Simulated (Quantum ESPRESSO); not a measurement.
**Input and output of a self-consistent single point for AlFeF₅ (Immm, 7 atoms in the cell) (Quantum ESPRESSO)**

Level of theory: PBEsol, GBRV 1.5 ultrasoft (PBESOL) pseudopotentials (plane waves; Quantum ESPRESSO 7.5).

This input was run:

```fortran
&CONTROL
  calculation = 'scf'
  outdir = './tmp/'
  pseudo_dir = './'
  tprnfor = .true.
  tstress = .true.
/
&SYSTEM
  ibrav = 0
  celldm(1) = 9.7375959074
  nat = 7
  ntyp = 3
  ecutwfc = 50
  ecutrho = 400
  occupations = 'smearing'
  smearing = 'fermi-dirac'
  degauss = 0.0036749
  nspin = 2
  starting_magnetization(2) = 0.250
/
&ELECTRONS
  conv_thr = 1.0d-10
  mixing_beta = 0.2
/
ATOMIC_SPECIES
Al    26.9815  al_pbesol_v1.uspp.F.UPF
Fe    55.8450  fe_pbesol_v1.5.uspp.F.UPF
F     18.9984  f_pbesol_v1.4.uspp.F.UPF
CELL_PARAMETERS {alat}
  -0.3449242611     0.5988922179     0.7227415620
   0.3449242611    -0.5988922179     0.7227415620
   0.3449242611     0.5988922179    -0.7227415620
ATOMIC_POSITIONS {angstrom}
Al    0.0000000000    0.0000000000    3.7242250000
Fe    0.0000000000    0.0000000000    0.0000000000
F     0.0000000000    1.8152087280    3.7242250000
F     1.7773650000    1.2708312720    0.0000000000
F     0.0000000000    0.0000000000    1.9333941665
F     0.0000000000    0.0000000000    5.5150558335
F     0.0000000000    3.0860400000    0.0000000000
K_POINTS {automatic}
4 4 4  0 0 0
```

Log, with long lists cut:

```
     Message from routine setup:
     using ibrav=0 with symmetry is DISCOURAGED, use correct ibrav instead
     G-vector sticks info
     --------------------
     sticks:   dense  smooth     PW     G-vecs:    dense   smooth      PW
     Sum        3003    1505    503                74381    26267    5197

     bravais-lattice index     =            0
     lattice parameter (alat)  =       9.7376  a.u.
     unit-cell volume          =     551.4050 (a.u.)^3
     number of atoms/cell      =            7
     number of atomic types    =            3
     number of electrons       =        54.00
     number of Kohn-Sham states=           32
     kinetic-energy cutoff     =      50.0000  Ry
     charge density cutoff     =     400.0000  Ry
     scf convergence threshold =      1.0E-10
     mixing beta               =       0.2000
     number of iterations used =            8  plain     mixing
     Exchange-correlation= SLA  PW   PSX  PSC
                           (   1   4  10   8   0   0   0)

     crystal axes: (cart. coord. in units of alat)
               a(1) = (  -0.344924   0.598892   0.722742 )
               a(2) = (   0.344924  -0.598892   0.722742 )
               a(3) = (   0.344924   0.598892  -0.722742 )

     reciprocal axes: (cart. coord. in units 2 pi/alat)
               b(1) = (  0.000000  0.834875  0.691810 )
               b(2) = (  1.449594  0.000000  0.691810 )
               b(3) = (  1.449594  0.834875  0.000000 )

     ./al_pbesol_v1.uspp.F.UPF
     Pseudo is Ultrasoft + core correction, Zval =  3.0
     Using radial grid of  893 points,  3 beta functions with:
     Q(r) pseudized with  8 coefficients,  rinner =    0.900   0.900   0.900
                                                       0.900   0.900

     ./fe_pbesol_v1.5.uspp.F.UPF
     Pseudo is Ultrasoft + core correction, Zval = 16.0
     Using radial grid of  861 points,  6 beta functions with:
   [... lines left out ...]

   Cartesian axes

     site n.     atom                  positions (alat units)
         1        Al     tau(   1) = (   0.0000000   0.0000000   0.7227416  )
         2        Fe     tau(   2) = (   0.0000000   0.0000000   0.0000000  )
         3        F      tau(   3) = (   0.0000000   0.3522684   0.7227416  )
         4        F      tau(   4) = (   0.3449243   0.2466238   0.0000000  )
         5        F      tau(   5) = (   0.0000000   0.0000000   0.3752041  )
         6        F      tau(   6) = (   0.0000000   0.0000000   1.0702791  )
         7        F      tau(   7) = (   0.0000000   0.5988922   0.0000000  )

     number of k points=    18  Fermi-Dirac smearing, width (Ry)=  0.0037
                       cart. coord. in units 2pi/alat
        k(    1) = (   0.0000000   0.0000000   0.0000000), wk =   0.0156250
        k(    2) = (   0.3623984   0.2087187   0.0000000), wk =   0.0625000
        k(    3) = (  -0.7247968  -0.4174374   0.0000000), wk =   0.0312500
   [... 15 lines left out ...]

     Dense  grid:    74381 G-vectors     FFT dimensions: (  64,  64,  64)

     Smooth grid:    26267 G-vectors     FFT dimensions: (  45,  45,  45)

     Initial potential from superposition of free atoms

     starting charge      52.9976, renormalised to      54.0000
     Self-consistent Calculation

     iteration #  1     ecut=    50.00 Ry     beta= 0.20
     Davidson diagonalization with overlap
     ethr =  1.00E-02,  avg # of iterations =  2.1

     Threshold (ethr) on eigenvalues was too large:
     Diagonalizing with lowered threshold

     Davidson diagonalization with overlap
     ethr =  6.61E-04,  avg # of iterations =  1.0

     total energy              =    -500.05496198 Ry
     estimated scf accuracy    <       0.34072078 Ry

     total magnetization       =     4.00 Bohr mag/cell
     absolute magnetization    =     4.00 Bohr mag/cell

     iteration #  2     ecut=    50.00 Ry     beta= 0.20
     Davidson diagonalization with overlap
     ethr =  6.31E-04,  avg # of iterations =  2.1

     total energy              =    -500.05540414 Ry
     estimated scf accuracy    <       0.11305539 Ry

     total magnetization       =     4.00 Bohr mag/cell
     absolute magnetization    =     4.00 Bohr mag/cell

     iteration #  3     ecut=    50.00 Ry     beta= 0.20
     Davidson diagonalization with overlap
   [... lines left out ...]

   [... 11 blocks of this kind left out ...]

     iteration # 15     ecut=    50.00 Ry     beta= 0.20
     Davidson diagonalization with overlap
     ethr =  1.06E-12,  avg # of iterations =  2.8

     total energy              =    -500.07298610 Ry
     estimated scf accuracy    <          3.4E-10 Ry

     total magnetization       =     4.00 Bohr mag/cell
     absolute magnetization    =     4.03 Bohr mag/cell

     iteration # 16     ecut=    50.00 Ry     beta= 0.20
     Davidson diagonalization with overlap
     ethr =  6.33E-13,  avg # of iterations =  3.0

     Magnetic moment per site  (integrated on atomic sphere of radius R)
     atom   1 (R=0.142)  charge=  0.3295  magn=  0.0034
     atom   2 (R=0.155)  charge= 13.0235  magn=  3.3254
     atom   3 (R=0.142)  charge=  6.0519  magn=  0.0564
     atom   4 (R=0.142)  charge=  6.0519  magn=  0.0564
     atom   5 (R=0.142)  charge=  6.0706  magn=  0.0572
     atom   6 (R=0.142)  charge=  6.0706  magn=  0.0572
     atom   7 (R=0.142)  charge=  6.1154  magn=  0.0029
     End of self-consistent calculation

 ------ SPIN UP ------------

          k = 0.0000 0.0000 0.0000 (  3261 PWs)   bands (ev):

   -83.2326 -50.3067 -49.1924 -48.7212 -19.7060 -18.4814 -18.3308 -18.2815
   -18.0673  -3.1720  -2.8081  -2.0865  -1.3219  -1.2739  -1.0068  -0.7123
     0.0604   0.3396   0.4317   0.5392   1.0752   1.2554   1.3298   1.8170
     3.1041   3.2390   3.8888   4.4483   4.5008   8.4665  13.4047  15.2017

          k = 0.3624 0.2087 0.0000 (  3291 PWs)   bands (ev):

   -83.2325 -50.3066 -49.1948 -48.7208 -19.4832 -18.6058 -18.3692 -18.2797
   -18.0696  -3.9301  -1.8413  -1.8180  -1.7595  -1.1636  -0.9285  -0.6038
    -0.4106  -0.2044   0.5573   0.6686   0.8967   1.2082   1.3354   1.5888
     3.1805   3.2861   4.0622   4.1538   4.3866   9.9768  13.6536  14.7417

   [... 16 blocks of this kind left out ...]

 ------ SPIN DOWN ----------

          k = 0.0000 0.0000 0.0000 (  3261 PWs)   bands (ev):

   -78.7649 -45.3346 -44.9946 -44.8572 -19.6597 -18.4008 -18.2178 -18.1564
   -17.9430  -2.9312  -2.7873  -1.9438  -1.2096  -0.7583  -0.7514  -0.1475
     0.2467   0.4700   0.6013   0.7104   1.1773   1.3666   1.4438   1.9590
     6.3535   6.9655   7.1740   7.8583   8.3383   9.0714  13.7880  15.3109

          k = 0.3624 0.2087 0.0000 (  3291 PWs)   bands (ev):

   -78.7648 -45.3344 -44.9980 -44.8567 -19.4461 -18.5116 -18.2597 -18.1545
   -17.9455  -3.8098  -1.7223  -1.6716  -1.4875  -0.7701  -0.7099  -0.3155
    -0.2140   0.0209   0.7225   0.9100   1.0624   1.3283   1.4954   1.7771
     6.5156   6.9985   7.1217   7.9625   8.0546  10.4656  14.1139  14.9699

   [... 16 blocks of this kind left out ...]

     the Fermi energy is     6.7512 ev

!    total energy              =    -500.07298691 Ry
     estimated scf accuracy    <          3.6E-11 Ry
     smearing contrib. (-TS)   =      -0.00040680 Ry
     internal energy E=F+TS    =    -500.07258011 Ry

     The total energy is F=E-TS. E is the sum of the following terms:
     one-electron contribution =    -323.26146874 Ry
     hartree contribution      =     188.03824434 Ry
     xc contribution           =     -79.66951120 Ry
     ewald contribution        =    -285.17984451 Ry

     total magnetization       =     4.00 Bohr mag/cell
     absolute magnetization    =     4.03 Bohr mag/cell

     convergence has been achieved in  16 iterations

     Forces acting on atoms (cartesian axes, Ry/au):

     atom    1 type  1   force =     0.00000000    0.00000000    0.00000000
     atom    2 type  2   force =     0.00000000    0.00000000    0.00000000
     atom    3 type  3   force =     0.00000000    0.00805044    0.00000000
     atom    4 type  3   force =    -0.00000000   -0.00805044    0.00000000
     atom    5 type  3   force =     0.00000000   -0.00000000   -0.01310260
     atom    6 type  3   force =     0.00000000    0.00000000    0.01310260
     atom    7 type  3   force =     0.00000000    0.00000000    0.00000000

     Total force =     0.021748     Total SCF correction =     0.000032

          total   stress  (Ry/bohr**3)                   (kbar)     P=       12.05
   0.00009957   0.00000000  -0.00000000           14.65        0.00       -0.00
   0.00000000   0.00010894   0.00000000            0.00       16.03        0.00
   0.00000000   0.00000000   0.00003723            0.00        0.00        5.48

   JOB DONE.
```

The run converged in 16 iterations.

The starting cell comes from a database of computed structures (which also holds hypothetical and non-ambient phases and stackings), without a prior relaxation at this level. With one magnetic atom in the cell only a parallel order is possible.

Cost on one core of a shared machine: roughly 3 min.
